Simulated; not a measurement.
Start of a relaxation of (Zr,Sn)O2 alloy cell SnZrO4 (random Zr/Sn order, built on the cation sites of the polar orthorhombic Pca2_1 structure), prepared with a machine-learned potential. That preparation had already taken it out of the polar structure into an α-PbO2-like one with six-coordinated cations:

```yaml
crystal:
  lattice:
    - [5.81478, 0.00137, 0.01228]
    - [-0.00513, 9.89821, -0.06342]
    - [0.01096, -0.03672, 5.30952]
  atoms:
    - { symbol: Sn, position: [0.57755, 0.37703, 0.30018] }
    - { symbol: Zr, position: [0.57311, 0.87457, 0.28970] }
    - { symbol: Zr, position: [0.92581, 0.37549, 0.79909] }
    - { symbol: Zr, position: [0.92570, 0.87273, 0.78974] }
    - { symbol: Sn, position: [0.42280, 0.12785, 0.79351] }
    - { symbol: Sn, position: [0.41517, 0.62281, 0.79476] }
    - { symbol: Zr, position: [0.07289, 0.12501, 0.29374] }
    - { symbol: Sn, position: [0.08466, 0.62323, 0.29744] }
    - { symbol: O, position: [0.85317, 0.48971, 0.12983] }
    - { symbol: O, position: [0.86128, 0.98480, 0.12353] }
    - { symbol: O, position: [0.63962, 0.48938, 0.62702] }
    - { symbol: O, position: [0.64727, 0.99089, 0.62163] }
    - { symbol: O, position: [0.14977, 0.01225, 0.62226] }
    - { symbol: O, position: [0.14146, 0.51234, 0.62328] }
    - { symbol: O, position: [0.36365, 0.01472, 0.11860] }
    - { symbol: O, position: [0.35186, 0.50811, 0.12215] }
    - { symbol: O, position: [0.35698, 0.24138, 0.47048] }
    - { symbol: O, position: [0.35646, 0.73658, 0.46782] }
    - { symbol: O, position: [0.14406, 0.23790, 0.96474] }
    - { symbol: O, position: [0.14315, 0.73479, 0.96871] }
    - { symbol: O, position: [0.64259, 0.26298, 0.97033] }
    - { symbol: O, position: [0.63801, 0.76047, 0.95867] }
    - { symbol: O, position: [0.85277, 0.26410, 0.46541] }
    - { symbol: O, position: [0.86021, 0.76086, 0.45940] }
```

These are PBE (plane waves to 420 eV, PAW) values and carry that method's errors. No spin–orbit coupling. Its k-point mesh 4×2×4, Fermi–Dirac width 0.01 eV.

Held fixed: nothing of the cell; free forces relaxed under 0.03 eV/Å.

Task: What does it relax into, and how much energy is released?

Result: The energy falls by 0.080 eV per 24-atom cell. The end has space group P1, as the start had: the random cation order had already broken the parent's symmetry.

```yaml
crystal:
  lattice:
    - [5.80005, 0.00145, 0.00158]
    - [-0.00485, 9.84428, -0.06581]
    - [0.00122, -0.03802, 5.27650]
  atoms:
    - { symbol: Sn, position: [0.57540, 0.37636, 0.30024] }
    - { symbol: Zr, position: [0.56887, 0.87500, 0.28982] }
    - { symbol: Zr, position: [0.93308, 0.37603, 0.80039] }
    - { symbol: Zr, position: [0.92949, 0.87348, 0.78918] }
    - { symbol: Sn, position: [0.42543, 0.12716, 0.79280] }
    - { symbol: Sn, position: [0.42023, 0.62359, 0.79624] }
    - { symbol: Zr, position: [0.06585, 0.12505, 0.29350] }
    - { symbol: Sn, position: [0.07978, 0.62439, 0.29669] }
    - { symbol: O, position: [0.85073, 0.48968, 0.12779] }
    - { symbol: O, position: [0.86039, 0.98377, 0.12025] }
    - { symbol: O, position: [0.64030, 0.48857, 0.62869] }
    - { symbol: O, position: [0.64981, 0.99092, 0.61942] }
    - { symbol: O, position: [0.15040, 0.01220, 0.61503] }
    - { symbol: O, position: [0.13915, 0.51424, 0.62320] }
    - { symbol: O, position: [0.36223, 0.01330, 0.11568] }
    - { symbol: O, position: [0.34734, 0.50593, 0.11879] }
    - { symbol: O, position: [0.35452, 0.24134, 0.47045] }
    - { symbol: O, position: [0.35680, 0.73760, 0.47019] }
    - { symbol: O, position: [0.14356, 0.23574, 0.96816] }
    - { symbol: O, position: [0.14484, 0.73673, 0.97168] }
    - { symbol: O, position: [0.64700, 0.26073, 0.97321] }
    - { symbol: O, position: [0.64214, 0.76094, 0.95990] }
    - { symbol: O, position: [0.85453, 0.26508, 0.47041] }
    - { symbol: O, position: [0.85811, 0.76218, 0.46031] }
```
